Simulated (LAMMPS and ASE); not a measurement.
Interatomic potentials scored against PBE on 5 thermal frames of Ru (hcp), 48 atoms, from DFT MD at 300 K and 7 GPa (started from the crystal; by its diffusion the run was solid).

Reference: DFT, PBE, plane waves, the unnamed code's default PAW set, run with the unnamed code at one k-point, whose own sampling error enters the misses (most for metals); rms force 0.65 eV/Å, static pressure 6.8 GPa, which carries the basis error of a finite cutoff. Potentials ran in LAMMPS and ASE. The MPtrj networks were trained on PBE and PBE+U, and their training set holds relaxations of crystals, many of these compositions among them. Potentials trained on another functional, or fitted to measurement, also carry the gap between that and the reference.

- CHGNet r2SCAN: CHGNet transfer-learned on r2SCAN data
- fitted Lennard-Jones: Lennard-Jones 12-6 pair potential, with sigma and epsilon fitted to these very forces
- SevenNet-0: SevenNet-0, trained on MPtrj
- CHGNet 0.3.0: CHGNet 0.3.0, trained on MPtrj (PBE and PBE+U)
- SevenNet-l3i5: SevenNet-l3i5, trained on MPtrj

```
potential             force RMSE (eV/Å)  RMSE over rms force  force correlation  relative energy RMSE (meV/atom)  static pressure miss (GPa)
--------------------  -----------------  -------------------  -----------------  -------------------------------  --------------------------
fitted Lennard-Jones               0.21                 0.32               0.95                             0.99                        -1.4
SevenNet-l3i5                      0.29                 0.44               0.94                             0.61                        +4.8
CHGNet 0.3.0                       0.39                 0.60               0.92                              1.2                        +3.6
CHGNet r2SCAN                      0.45                 0.70               0.93                              1.4                        -4.9
SevenNet-0                         0.46                 0.71               0.78                              1.1                        +3.9
```
